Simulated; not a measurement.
Strongest site found for several adsorbates on bcc W (110).

Method: PBE (plane waves to 420 eV, PAW).

Counted are starts at which the adsorbate stayed whole and on top. Thin slabs; no dispersion, zero-point or thermal terms; negative values mean more stable than the listed reference. For C and Cu that is the bulk solid, so a value near or above zero doesn't mean that a free atom fails to bind.

| adsorbate, area an adsorbate | reference | bonded to | E_ads (eV) | shortest bond to the host (Å) |
|---|---|---|---|---|
| C, 29 Å² | an atom of graphite | 4 W | [?] | 2.00 |
| F, 14 Å² | ½ F2(g) | 2 W | -3.77 | 2.14 |
| H, 14 Å² | ½ H2(g) | 3 W | -0.79 | 1.91 |
| F, 29 Å² | ½ F2(g) | 2 W | -3.78 | 2.15 |
| Cu, 29 Å² | an atom of fcc Cu | 4 W | 0.09 | 2.52 |
| O, 14 Å² | ½ O2(g) | 3 W | -4.15 | 2.05 |
| Cl, 29 Å² | ½ Cl2(g) | 3 W | [?] | 2.48 |
| N, 29 Å² | ½ N2(g) | 3 W | [?] | 1.97 |
| H, 29 Å² | ½ H2(g) | 3 W | -0.80 | [?] |

Question: Fill in the missing entries.

Answer: 
- C, 29 Å², E_ads (eV): -0.21
- Cl, 29 Å², E_ads (eV): -2.62
- N, 29 Å², E_ads (eV): -1.91
- H, 29 Å², shortest bond to the host (Å): 1.92
